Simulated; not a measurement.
# A computed series for Ti3Al: response to strain

The parent structure is Ti₃Al (space group P6_3/mmc, No. 194; a = 5.755 Å, c = 4.655 Å). Axes: x lies along a and z along c of the hexagonal cell.

Strains are applied to the cell and any free atomic positions relax; under biaxial strain the out-of-plane vector relaxes too.

Level of theory: PBE, PAW, 420 eV (without spin-orbit coupling), earlier PAW set.

Candidates:
(a) biaxial strain −4.07 %, plane normal [001], relaxed out of plane
(b) uniaxial strain ε_yy = −1.37 %
(c) biaxial strain −1.30 %, plane normal [001], relaxed out of plane

Notes on the quantities. energy relative to the base: free energy F.

Q: Order them by energy relative to the base, highest first.

A: (a) biaxial strain −4.07 %, plane normal [001], relaxed out of plane (+47 meV/atom), (c) biaxial strain −1.30 %, plane normal [001], relaxed out of plane (+4.4 meV/atom), (b) uniaxial strain ε_yy = −1.37 % (+1.9 meV/atom)

Stability against distortions was not tested. The final runs are not spin-polarised.
